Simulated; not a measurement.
The parent structure is P in the black-P type structure (space group Cmce, No. 64; a = 3.322 Å, b = 10.195 Å, c = 4.163 Å; layered, stacked along the Cartesian y axis).

Now apply this change: a free-standing slab of 2 layers (8 atoms, 4 a layer) is cut normal to the stacking axis, with 15 Å of vacuum and the in-plane cell relaxed.

Levels (PAW): PBE-D3(BJ) (420 eV, no spin-orbit coupling); r2SCAN (500 eV, without spin-orbit coupling).

The geometry is relaxed with PBE-D3(BJ).

| Quantity | Value |
|---|---|
| PBE-D3(BJ) lowest conduction level above the VBM at special points | Γ 0.07 eV; Z 0.75 eV; Y 1.47 eV; T 1.92 eV |
| PBE-D3(BJ) width of the top valence band | 2.42 eV |
| PBE-D3(BJ) gap character | direct at Γ |

With r2SCAN at the same geometry, the lowest conduction level above the VBM at special points changes from Γ 0.07 eV; Z 0.75 eV; Y 1.47 eV; T 1.92 eV to Γ 0.20 eV; Z 0.97 eV; Y 1.71 eV; T 2.14 eV; the width of the top valence band increases by 0.08 eV to 2.50 eV; the gap character is still direct at Γ.

Single points use the geometry relaxed with PBE-D3(BJ). Stability against distortions was not tested. The zero or small gap of P can change with the level of theory. k-point labels follow each cell's own Brillouin zone.
